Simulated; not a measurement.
# Pressure series in SrTiO3

The reference is SrTiO3 in the cubic perovskite structure (space group Pm-3m, No. 221; a = 3.908 Å).

Cell and atoms are relaxed at each pressure.

All numbers come from r2SCAN/PAW, spin-orbit coupling left out, earlier PAW set.

```tsv
pressure (GPa)	band gap (eV)
-1	2.25
0	2.27
0.3	2.27
0.7	2.27
1.5	?
3	2.30
5	2.32
7.5	2.35
10	2.37
```

Q: Fit E_g = E₀ + αP + βP² to the rows shown and predict the withheld row.

A: Least squares on the printed values gives E₀ = 2.26 eV, α = 12.3 meV/GPa, β = -0.17 meV/GPa² (largest residual 0.01 eV); this predicts 2.28 eV, and the run gives 2.28 eV, in agreement.

Load acts through the strain it causes; cell and atoms are relaxed under it. No phonon test of stability was made. Competing high-pressure phases were not computed. The final runs are not spin-polarised. Many cubic perovskites are stable only at high temperature; tilts and polar distortions were not tested.
